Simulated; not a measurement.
Cell and atoms of molten Hf17O36C: The frame is taken from the liquid, at a set temperature of 3300 K (mean kinetic temperature of the stretch 3545 K), run with the CHGNet potential and a short-range wall. O atoms were pushed apart under 1.9 Å during the dynamics, to hinder bonds among them. The volume is set by the preparation, not predicted. It is a model cell: composition and starting density were chosen by hand, and all elements were melted together. The stretch lasted under a few ps.

```yaml
crystal:
  lattice:
    - [8.86456, 0.00000, 0.00000]
    - [0.00000, 8.86456, 0.00000]
    - [0.00000, 0.00000, 8.86456]
  atoms:
    - { symbol: Hf, position: [0.63111, 0.31235, 0.72913] }
    - { symbol: Hf, position: [0.78498, 0.05596, 0.25301] }
    - { symbol: Hf, position: [0.50092, 0.88603, 0.28924] }
    - { symbol: Hf, position: [0.36368, 0.18421, 0.43023] }
    - { symbol: Hf, position: [0.99904, 0.66431, 0.83752] }
    - { symbol: Hf, position: [0.65947, 0.69867, 0.77741] }
    - { symbol: Hf, position: [0.14113, 0.99174, 0.04143] }
    - { symbol: Hf, position: [0.59610, 0.38348, 0.40934] }
    - { symbol: Hf, position: [0.89794, 0.02557, 0.68739] }
    - { symbol: Hf, position: [0.76123, 0.72318, 0.14567] }
    - { symbol: Hf, position: [0.62574, 0.36628, 0.04215] }
    - { symbol: Hf, position: [0.11892, 0.25513, 0.82521] }
    - { symbol: Hf, position: [0.95403, 0.33418, 0.54052] }
    - { symbol: Hf, position: [0.00887, 0.74179, 0.41214] }
    - { symbol: Hf, position: [0.48391, 0.98722, 0.87215] }
    - { symbol: Hf, position: [0.33631, 0.63997, 0.02423] }
    - { symbol: Hf, position: [0.01903, 0.38858, 0.12474] }
    - { symbol: O, position: [0.14046, 0.22061, 0.09280] }
    - { symbol: O, position: [0.94640, 0.81595, 0.64901] }
    - { symbol: O, position: [0.47106, 0.72814, 0.47982] }
    - { symbol: O, position: [0.37399, 0.86163, 0.10328] }
    - { symbol: O, position: [0.77477, 0.24124, 0.43522] }
    - { symbol: O, position: [0.43692, 0.75866, 0.83361] }
    - { symbol: O, position: [0.86260, 0.25067, 0.75093] }
    - { symbol: O, position: [0.98158, 0.07575, 0.88321] }
    - { symbol: O, position: [0.08079, 0.36560, 0.35324] }
    - { symbol: O, position: [0.69941, 0.51863, 0.28570] }
    - { symbol: O, position: [0.22077, 0.69757, 0.38489] }
    - { symbol: O, position: [0.84935, 0.52964, 0.03107] }
    - { symbol: O, position: [0.52826, 0.50179, 0.89257] }
    - { symbol: O, position: [0.31097, 0.10512, 0.88555] }
    - { symbol: O, position: [0.12650, 0.44791, 0.92915] }
    - { symbol: O, position: [0.30021, 0.96921, 0.35505] }
    - { symbol: O, position: [0.30436, 0.59404, 0.64412] }
    - { symbol: O, position: [0.93735, 0.02548, 0.47556] }
    - { symbol: O, position: [0.64984, 0.93428, 0.10752] }
    - { symbol: O, position: [0.66159, 0.96140, 0.75605] }
    - { symbol: O, position: [0.82905, 0.77790, 0.92663] }
    - { symbol: O, position: [0.16449, 0.77125, 0.93283] }
    - { symbol: O, position: [0.54683, 0.10904, 0.28605] }
    - { symbol: O, position: [0.56497, 0.20736, 0.92767] }
    - { symbol: O, position: [0.73595, 0.84391, 0.34574] }
    - { symbol: O, position: [0.08832, 0.49212, 0.67983] }
    - { symbol: O, position: [0.50773, 0.20670, 0.58627] }
    - { symbol: O, position: [0.76781, 0.51381, 0.78274] }
    - { symbol: O, position: [0.54143, 0.49771, 0.60235] }
    - { symbol: O, position: [0.41195, 0.37863, 0.30688] }
    - { symbol: O, position: [0.93367, 0.55422, 0.48883] }
    - { symbol: O, position: [0.82821, 0.22945, 0.10227] }
    - { symbol: O, position: [0.50037, 0.56951, 0.13134] }
    - { symbol: O, position: [0.00435, 0.97917, 0.20192] }
    - { symbol: O, position: [0.15261, 0.19336, 0.61560] }
    - { symbol: O, position: [0.03696, 0.61100, 0.20781] }
    - { symbol: C, position: [0.31002, 0.70092, 0.50872] }
```

The numbers are results of PBE, scalar-relativistic without spin-orbit coupling (plane waves to 420 eV, PAW), not measurements. Sampling: the zone centre alone; Fermi-Dirac width 0.1 eV; no spin polarisation.

Problem. What static pressure (without the ions' kinetic part) does the frame have on this sampling and cutoff?

Solution. 7.05 GPa

Problem. What forces act on the atoms?

Solution. 
```csv
atom,Fx,Fy,Fz
Hf1,1.58,4.57,0.90
Hf2,3.43,3.80,2.33
Hf3,-3.52,-0.87,1.61
Hf4,-6.66,-1.70,-2.74
Hf5,0.97,-4.96,-2.34
Hf6,-2.91,-1.88,-1.84
Hf7,1.25,0.26,0.33
Hf8,3.14,3.99,1.34
Hf9,-3.24,-1.88,-1.43
Hf10,1.59,-5.00,-0.31
Hf11,3.06,5.91,5.95
Hf12,1.26,0.50,-0.64
Hf13,4.59,3.61,-3.38
Hf14,-2.95,-0.98,0.02
Hf15,0.54,-2.60,3.72
Hf16,-0.29,0.34,-2.93
Hf17,-3.45,2.57,5.35
O18,2.58,-3.95,-1.78
O19,1.00,-3.81,1.53
O20,-4.08,1.71,-0.35
O21,-1.09,-0.17,-1.43
O22,-1.28,-0.10,-0.25
O23,1.70,1.26,1.04
O24,-1.19,1.01,-1.58
O25,3.75,-2.05,2.61
O26,-0.06,-2.16,-0.75
O27,1.73,1.30,-1.40
O28,3.53,0.00,3.49
O29,-1.51,-0.63,0.41
O30,-0.16,-1.13,-1.56
O31,-3.75,1.08,-0.98
O32,1.47,3.41,2.63
O33,0.94,2.65,1.44
O34,-0.66,5.73,-5.60
O35,-0.14,0.38,-1.38
O36,0.15,-1.11,-2.23
O37,2.41,-0.08,-2.49
O38,-1.82,1.14,0.13
O39,-1.47,1.69,0.10
O40,0.20,1.27,1.43
O41,-0.63,-3.01,-2.09
O42,0.68,-1.43,0.13
O43,-2.11,-2.29,1.42
O44,-0.58,-1.67,0.23
O45,1.52,-0.15,-1.64
O46,2.61,-2.27,-0.35
O47,-2.55,-2.73,-0.34
O48,-1.98,2.44,-0.80
O49,-1.08,0.87,0.64
O50,1.13,1.96,1.55
O51,-2.23,-1.91,0.32
O52,0.33,-0.16,-0.54
O53,-0.63,3.00,0.30
C54,4.86,-5.76,2.23
```
(forces in eV/Å)
